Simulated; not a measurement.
Consider the following.

```
CELL_PARAMETERS angstrom
      3.92611     0.00000     0.00000
      0.00000     3.92611     0.00000
      1.96306    -1.96306     2.70453
ATOMIC_POSITIONS crystal
  Si 0.00000 0.00000 0.00000
  Si 0.75000 0.75000 0.50000
```

No spin polarisation.

Method: PBE (PAW, scalar-relativistic without spin-orbit coupling). Settings: 10×10×10 k-points, 0.05 eV Fermi–Dirac smearing.

**Question.** Predict the gap character, band gap and in-plane stress.

**Answer.** The gap character comes out as indirect, Γ → k = (0, 0, 0.400) in the run's primitive reciprocal basis and the band gap comes out as 0.38 eV. The mean in-plane stress (compression positive) comes out as -2.4 GPa.

The cells carry an imposed strain or load. Stability against distortions was not tested. The cell was made from Si in the diamond structure (space group Fd-3m, No. 227) by this change: biaxial strain +1.50 %, plane normal [001], relaxed out of plane.
